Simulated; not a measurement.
Starting structure for Ru on the 1x1 (111) surface of fcc Cu, one in a 2x2 cell, started at the site 'hollow Cu-Cu-Cu over Cu at depth 4.1 Å'.

```
CELL_PARAMETERS angstrom
      5.13360     0.00000     0.00000
     -2.56680     4.44582     0.00000
      0.00000     0.00000    25.50000
ATOMIC_POSITIONS crystal
  Cu 0.16667 0.33333 0.37817
  Cu 0.16667 0.83333 0.37817
  Cu 0.66667 0.33333 0.37817
  Cu 0.66667 0.83333 0.37817
  Cu 0.33333 0.16667 0.45940
  Cu 0.33333 0.66667 0.45940
  Cu 0.83333 0.16667 0.45940
  Cu 0.83333 0.66667 0.45940
  Cu 0.00000 0.00000 0.54060
  Cu 0.00000 0.50000 0.54060
  Cu 0.50000 0.00000 0.54060
  Cu 0.50000 0.50000 0.54060
  Cu 0.16667 0.33333 0.62183
  Cu 0.16667 0.83333 0.62183
  Cu 0.66667 0.33333 0.62183
  Cu 0.66667 0.83333 0.62183
  Ru 0.33333 0.16667 0.71752
```

All values below come from PBE (plane waves to 420 eV, PAW).

Model: 17-atom slab, 6.2 Å thick at the start under the adsorbate (thin: gaps and levels are the slab's own), 6x6x1 mesh, Fermi-Dirac 0.1 eV, dipole correction, 8 atoms held, the rest relaxed; symmetry of the start imposed; spin-polarised, no spin-orbit, no U, no dispersion correction. Held atoms (counted from 1): 1, 2, 3, 4, 5, 6, 7, 8.

Question: Which atoms move most when this structure relaxes, how far, and what energy is gained?

Answer: the energy falls by 0.82 eV. The run ends with a moment of 2.4 μB a cell. At the end it is bonded to 3 Cu. In PBE it is, or lies within 0.03 eV of, the lowest of the starts that converged. Moves over a fifth of the largest (Å, atoms counted from 1):

```tsv
atom	Δx	Δy	Δz
Ru17	0.00	0.00	-0.56
Cu16	0.00	0.00	0.24
```

Path of the relaxation:

```json
[
 {"step": "1", "E − E_final (eV)": "0.815", "largest force component (eV/Å)": "2.137"},
 {"step": "2", "E − E_final (eV)": "0.375", "largest force component (eV/Å)": "1.786"},
 {"step": "3", "E − E_final (eV)": "0.140", "largest force component (eV/Å)": "1.334"},
 {"step": "4", "E − E_final (eV)": "0.057", "largest force component (eV/Å)": "0.994"},
 {"step": "5", "E − E_final (eV)": "0.007", "largest force component (eV/Å)": "0.324"},
 {"step": "6", "E − E_final (eV)": "0.000", "largest force component (eV/Å)": "0.026"},
 {"step": "7", "E − E_final (eV)": "0.000", "largest force component (eV/Å)": "0.026"}
]
```
